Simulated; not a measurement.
Base system: SiO2 (space group P6_222, No. 180; a = 5.059 Å, c = 5.541 Å).

Calculations: r2SCAN/PAW, no SOC.

For the base:

```
Property                     Result
-------------------  --------------
Smallest direct gap         6.49 eV
Band gap                    6.30 eV
Lattice parameter a        505.9 pm
Electron mass        0.52 mₑ (at Γ)
```

Now apply this change: a negative pressure, −1 GPa.

**Question.** How does this affect the smallest direct gap?

**Answer.** The smallest direct gap drops by 0.02 eV (6.49 eV → 6.47 eV).

**Question.** Predict the new band gap.

**Answer.** The band gap shrinks by 0.03 eV (6.30 eV → 6.27 eV).

**Question.** What does the calculation give for the lattice parameter a after the change?

**Answer.** The lattice parameter a rises by 1.4 pm to 507.3 pm.

**Question.** What does the calculation give for the electron mass after the change?

**Answer.** The electron mass remains 0.52 mₑ (at Γ).

Load acts through the strain it causes; cell and atoms are relaxed under it. Masses are band curvatures over ±0.01 Å⁻¹ around the edge. Whether these cells are dynamically stable was not tested.
